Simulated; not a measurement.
The starting structures come from a database of crystals and need not be the phases stable at ambient conditions.

 Where the default PAW files enter, the runs use the earlier of the program's two default sets.

## Evanescent states of Te2W (P6_3/mmc, not sure to be the ambient phase, 6 atoms a cell, 24.3 Å³ an atom) along the normal of (111)

Calculation: PBEsol (plane waves, PAW).

The gap is the functional's own. No spin-orbit coupling. Mid-gap values are interpolated on the energy grid.

Energies count from the valence-band top; κ is the least over a 6×4 mesh across the current.

| E (eV) | κ (1/Å) | where |
|---|---|---|
| 0.03 | 0.061 | off Γ |
| 0.07 | 0.089 | off Γ |
| 0.12 | 0.108 | off Γ |
| 0.17 | 0.121 | off Γ |
| 0.23 | 0.130 | off Γ |
| 0.28 | 0.138 | off Γ |
| 0.33 | 0.143 | off Γ |
| 0.38 | 0.146 | off Γ |
| 0.42 | 0.137 | off Γ |
| 0.47 | 0.125 | off Γ |
| 0.53 | 0.110 | off Γ |
| 0.57 | 0.091 | off Γ |
| 0.62 | 0.066 | off Γ |
| 0.68 | 0.011 | off Γ |

Question: How thick must the barrier be to attenuate the transmission by 10^6 when the electrodes' Fermi level lies at 0.28 eV, and what attenuation does that film give at 0.07 eV?

Answer: d = 6 ln 10 / (2 × 0.138) = 50.1 Å. At 0.07 eV it gives 6 × 0.089/0.138 = 3.9 decades.
